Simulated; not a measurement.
A user runs the unnamed code on ZrSe2O6 (P2_1/c, 18 atoms in the cell) and asks whether the run is sound. The aim is a self-consistent single point with DFT, PBEsol, plane waves, default PAW files made with PBE.

Input:

Unnamed-code input:
```yaml
crystal:
  lattice:
    - [5.048011, 0.000000, 0.000000]
    - [0.000000, 8.729967, 0.000000]
    - [-2.433623, 0.000000, 6.622595]
  atoms:
    - { symbol: Zr, position: [0.000000, 0.500000, 0.500000] }
    - { symbol: Zr, position: [0.000000, 0.000000, 0.000000] }
    - { symbol: Se, position: [0.349230, 0.129570, 0.657690] }
    - { symbol: Se, position: [0.650770, 0.629570, 0.842310] }
    - { symbol: Se, position: [0.650770, 0.870430, 0.342310] }
    - { symbol: Se, position: [0.349230, 0.370430, 0.157690] }
    - { symbol: O, position: [0.112800, 0.036100, 0.740200] }
    - { symbol: O, position: [0.887200, 0.536100, 0.759800] }
    - { symbol: O, position: [0.887200, 0.963900, 0.259800] }
    - { symbol: O, position: [0.112800, 0.463900, 0.240200] }
    - { symbol: O, position: [0.640700, 0.140800, 0.871300] }
    - { symbol: O, position: [0.359300, 0.640800, 0.628700] }
    - { symbol: O, position: [0.359300, 0.859200, 0.128700] }
    - { symbol: O, position: [0.640700, 0.359200, 0.371300] }
    - { symbol: O, position: [0.232200, 0.314200, 0.653200] }
    - { symbol: O, position: [0.767800, 0.814200, 0.846800] }
    - { symbol: O, position: [0.767800, 0.685800, 0.346800] }
    - { symbol: O, position: [0.232200, 0.185800, 0.153200] }
basis:
  ecutwfc: 170.0 eV
kpoints:
  mp_grid:
    grid: [3, 2, 3]
hamiltonian:
  xc: pbesol
  pseudopotentials:
    kind: paw
scf:
  occupations:
    method: methfessel_paxton
    width: 0.2 eV
output:
  forces: true
  eigenvalues: true
  stress: true
```

Output (repeated stretches shortened):

```
WARN basis.ecutwfc = 170 eV is below the records' recommended cutoff, and the density's cutoff is lower with it unless basis.ecutrho_ratio is high enough to …
   [... lines left out ...]
Bands: 98, of which v1, the nominal top of the filled ones, is band 80 counted from 1 (79 counted from 0)
Symmetry: 4 space group operations
Space group: P21/c (ITA 14), of the structure as read, at distance tolerance 6.6e-5 Å
k-points: 10 of 18
PAW frozen core: Zr, regenerated for the run's functional, and the local potential with it
PAW frozen core: Se, regenerated for the run's functional, and the local potential with it
PAW frozen core: O, regenerated for the run's functional, and the local potential with it
Initial density: superposition of atomic densities (neutral atoms: chi_scale 0, normalization atom), corrected by the library's trained network
Initial wavefunctions: pseudopotential atomic-orbital guess
Eigensolver: davidson
Functional: x = pbesol(κ = 0.804, μ = 0.12345679012345678), c = pbesol(β = 0.046)
SCF iter   1: F=—  HF=-36526.283995 eV  |F-HF|=—  |Δ(HF+E_count)|=         —  Δρ=2.19e-1  dr2=7.37e1  ethr=1.77e-3  ⟨swp⟩=5.3  Hψ=3353  notcnv=0
all-band conjugate gradients solve this SCF's bands
preconditioner: auto → Resta (q_TF=auto, 2.468 Å⁻¹)
   [... lines left out ...]
SCF iter   7: F=—  HF=-36492.985031 eV  |F-HF|=—  |Δ(HF+E_count)|=   1.21e-4  S|Δr|=    0.00e0  Δρ=8.28e-5  dr2=2.15e-5  ethr=1.22e-7  ⟨swp⟩=2.0  Hψ=1317  notcnv=0  defer=120
SCF iter   8: F=—  HF=-36492.986162 eV  |F-HF|=—  |Δ(HF+E_count)|=   1.13e-3  S|Δr|=    0.00e0  Δρ=2.57e-5  dr2=2.30e-6  ethr=1.34e-8  ⟨swp⟩=2.0  Hψ=1395  notcnv=0  defer=120
SCF iter   9: F=-36492.986166 eV  HF=-36492.986166 eV  |F-HF|=1.94e-7  |Δ(HF+E_count)|=   3.89e-6  S|Δr|=    0.00e0  Δρ=4.42e-6  dr2=9.13e-8  ethr=6.25e-11  ⟨swp⟩=8.6  Hψ=4255  notcnv=0
SCF 1 converged in 9 iterations: F = -36492.986166 eV  dr2 = 9.13e-8
Stability not checked (fill_not_monotonic)
Free energy (F): -36492.986166 eV
Internal energy: -36492.986166 eV  (E = F + TS)
E sigma→0 (E₀):  -36492.986166 eV
Fermi energy:    6.116216 eV
--- Forces (eV/Å), atoms counted from 1 ---
  atom   1  Zr     0.00000000     0.00000000    -0.00000000
  atom   2  Zr     0.00000000     0.00000000     0.00000000
  atom   3  Se     0.28976458    -0.44115240    -0.88608949
  atom   4  Se    -0.28976458    -0.44115240     0.88608949
   [... lines left out ...]
  atom  18  O      0.64178810     1.40928280     1.32927799
--- Stress (GPa, compression-positive) ---
        0.078925       0.000000      -0.849884
        0.000000       3.585762       0.000000
       -0.849884       0.000000       2.138759
  P = ⅓ Tr σ = 1.9345 GPa (19.345 kbar)
  The stress holds the Pulay correction. Without it, at fixed plane waves, as pw.x and ABINIT print it: P = -282.4812 GPa
```

**Question.** Is this run sound? If not, what is wrong?

**Answer.** The run is not sound. The fault is a basis or grid far too coarse for these potentials. The error of an incomplete plane-wave basis or grid does not cancel at such settings. To fix it, restore the cutoff that the potentials need and check convergence. The run converged in 9 iterations without an error; against the sound input the free energy rises by 10.6 eV/atom, the pressure goes from -2.47 to 1.93 GPa, the largest force goes from 0.404 to 2.041 eV/Å and the gap on the mesh goes from 3.739 to 3.510 eV. At a fixed set of plane waves, without the program's Pulay estimate, the pressure is -282.48 GPa against -3.01 GPa.

An input that runs soundly differs in these lines (not the only fix; some lines may just follow from the change or write a value another way):
```diff
-basis:
-  ecutwfc: 170.0 eV
```

With that input, the run converged in 9 iterations: free energy E − TS (on the zero of these files) -36684.3538 eV; top of the valence band (on the code's own zero) 4.14 eV; gap on the k-point mesh 3.74 eV; pressure -2.47 GPa; largest force (vector length) 0.404 eV/Å (DFT, PBEsol, plane waves, default PAW files made with PBE).

On the sound input: the starting cell comes from a database of published, mostly measured structures (it also holds non-ambient and calculated ones), without a prior relaxation at this level. Its lattice was rescaled by a random factor within 2.5 % of one. The unnamed code's pressure includes its estimate of the finite-basis (Pulay) stress. Without the estimate this run gives -3.01 GPa.
